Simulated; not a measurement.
Cell and atoms of amorphous Si24O48C: The frame is taken from the quench, at a set temperature of 300 K (mean kinetic temperature of the stretch 340 K), run with the CHGNet potential and a short-range wall. O atoms were pushed apart under 1.9 Å during the dynamics, to hinder bonds among them. The volume is set by the preparation, not predicted. It is a model cell: composition and starting density were chosen by hand, and all elements were melted together. Levels lie close to the Fermi energy in this frame, and no moments were tried. The stretch lasted under a few ps.

```
CELL_PARAMETERS angstrom
     10.31487     0.00000     0.00000
      0.00000    10.31487     0.00000
      0.00000     0.00000    10.31487
ATOMIC_POSITIONS crystal
  Si 0.55017 0.04167 0.52986
  Si 0.31060 0.87359 0.23129
  Si 0.46173 0.32358 0.55454
  Si 0.71786 0.57486 0.17480
  Si 0.24288 0.23555 0.73364
  Si 0.57849 0.57035 0.65857
  Si 0.80727 0.02162 0.65727
  Si 0.09112 0.53148 0.41327
  Si 0.99803 0.01362 0.43843
  Si 0.92848 0.75084 0.28979
  Si 0.93024 0.28178 0.76290
  Si 0.54648 0.82594 0.09656
  Si 0.53156 0.65343 0.93172
  Si 0.21068 0.39497 0.16439
  Si 0.05086 0.87686 0.04992
  Si 0.49565 0.36761 0.26019
  Si 0.27725 0.63539 0.63286
  Si 0.53192 0.05862 0.24307
  Si 0.26374 0.90855 0.52154
  Si 0.28133 0.48025 0.89961
  Si 0.85034 0.34357 0.03497
  Si 0.87204 0.53960 0.62311
  Si 0.90620 0.76886 0.82124
  Si 0.02552 0.15664 0.16242
  O  0.61604 0.62979 0.80863
  O  0.44237 0.63759 0.62315
  O  0.54780 0.21760 0.22632
  O  0.88405 0.89909 0.72557
  O  0.13544 0.42509 0.30278
  O  0.55309 0.19598 0.55900
  O  0.30226 0.33719 0.84677
  O  0.94492 0.79541 0.14306
  O  0.88393 0.07398 0.52776
  O  0.65919 0.98680 0.63130
  O  0.40658 0.96964 0.55965
  O  0.94483 0.87051 0.38761
  O  0.84796 0.39254 0.68421
  O  0.01424 0.03432 0.06329
  O  0.88978 0.23883 0.14729
  O  0.94294 0.34336 0.91075
  O  0.94440 0.64289 0.72180
  O  0.42772 0.76659 0.19461
  O  0.78853 0.67307 0.27748
  O  0.18849 0.46914 0.02472
  O  0.84154 0.14665 0.76535
  O  0.31435 0.29537 0.60393
  O  0.49403 0.80936 0.94844
  O  0.54808 0.41084 0.65863
  O  0.23539 0.57954 0.77577
  O  0.60374 0.48659 0.23564
  O  0.69954 0.30674 0.96722
  O  0.02184 0.10376 0.30977
  O  0.37926 0.01564 0.22247
  O  0.96496 0.49988 0.49732
  O  0.61964 0.95325 0.14882
  O  0.46562 0.38128 0.41278
  O  0.36491 0.38830 0.18272
  O  0.26402 0.84363 0.37362
  O  0.18474 0.85765 0.13380
  O  0.59472 0.10620 0.92619
  O  0.23421 0.79438 0.62512
  O  0.07761 0.25748 0.71117
  O  0.72052 0.57979 0.58047
  O  0.15833 0.24632 0.14227
  O  0.62434 0.67157 0.07965
  O  0.41997 0.54525 0.95474
  O  0.05056 0.65560 0.32764
  O  0.21680 0.56925 0.50368
  O  0.82641 0.49316 0.09016
  O  0.13418 0.99936 0.51304
  O  0.58779 0.02026 0.38340
  O  0.03578 0.82239 0.89969
  C  0.64629 0.20106 0.94286
```

All values below come from PBE, scalar-relativistic without spin-orbit coupling (plane waves to 420 eV, PAW). Sampling: the zone centre alone; Fermi-Dirac width 0.02 eV; no spin polarisation. One k-point is coarse where levels lie close to the Fermi energy, as here: forces can move by some tenths of an eV/Å on a denser mesh.

Problem. What static pressure (without the ions' kinetic part) does the frame have on this sampling and cutoff?

Solution. -0.95 GPa

Problem. Give the forces on the atoms.

Solution. 
```
atom     Fx     Fy     Fz
----  -----  -----  -----
Si1   -1.97   0.08   2.70
Si2   -0.90  -1.31  -1.37
Si3    0.05  -0.41   2.73
Si4    0.68   0.29   0.79
Si5   -0.67  -2.68   0.95
Si6    1.37  -1.79   0.72
Si7    3.60   0.25   2.41
Si8    0.83   0.80  -0.49
Si9   -0.37  -0.54  -1.17
Si10   1.40  -0.56  -0.10
Si11   0.60  -0.63  -1.43
Si12  -1.27  -1.64   1.14
Si13  -1.10   0.00   0.62
Si14  -1.31  -1.25   0.26
Si15  -1.16  -0.22   0.23
Si16   1.20   0.11   0.88
Si17   0.50   2.11   0.30
Si18  -0.07   0.22  -0.15
Si19  -0.01  -0.39   0.02
Si20   0.57   1.39  -1.59
Si21   1.45   1.16   0.90
Si22  -0.04  -0.84   0.54
Si23  -2.05   0.08   0.45
Si24   1.44  -0.65   0.47
O25    0.62  -1.07  -2.00
O26   -1.08   0.44  -0.64
O27    0.25  -0.32  -0.55
O28   -0.87   0.84  -1.42
O29    0.29   0.55  -0.25
O30   -0.35  -0.96  -0.34
O31    0.15   0.20   0.29
O32    0.61   1.05  -1.90
O33   -0.27  -0.05  -0.17
O34   -0.99  -0.34  -0.40
O35    0.63   0.72  -0.70
O36   -0.61   0.64   0.66
O37    0.27   0.32   0.32
O38    0.39  -0.29  -0.48
O39   -0.91   1.34  -1.07
O40   -0.34  -0.29   0.87
O41   -0.18  -0.70  -1.29
O42    0.67   1.67  -0.73
O43   -0.77  -0.75   0.20
O44   -0.87   0.87   1.45
O45   -0.71  -0.01  -0.49
O46    0.84   1.12  -1.82
O47    0.01   0.01  -0.16
O48   -0.38   1.47  -0.05
O49    0.27  -0.63   0.55
O50   -0.27  -1.57  -0.12
O51   -1.70  -1.50  -0.14
O52   -0.01  -0.06   0.65
O53    0.75   1.10  -0.21
O54   -0.93  -0.10   0.73
O55   -0.47   0.98   0.02
O56   -0.12   0.59  -1.30
O57    0.29   0.39  -0.41
O58    0.23   0.07   1.49
O59    1.44   0.21  -0.24
O60   -1.41  -2.19  -0.37
O61    0.49  -1.79   0.32
O62   -0.28   0.75   0.14
O63   -0.49   0.82   0.23
O64   -1.27  -0.94  -0.43
O65    0.25   0.50  -1.01
O66    0.41   0.49  -0.05
O67   -0.74   0.60  -0.58
O68   -0.05  -0.62   0.24
O69   -0.66  -0.98  -0.05
O70    0.65   0.39   0.58
O71    0.57  -0.61  -1.40
O72    1.91   0.68   2.17
C73    1.95   3.38   0.06
```
(forces in eV/Å)
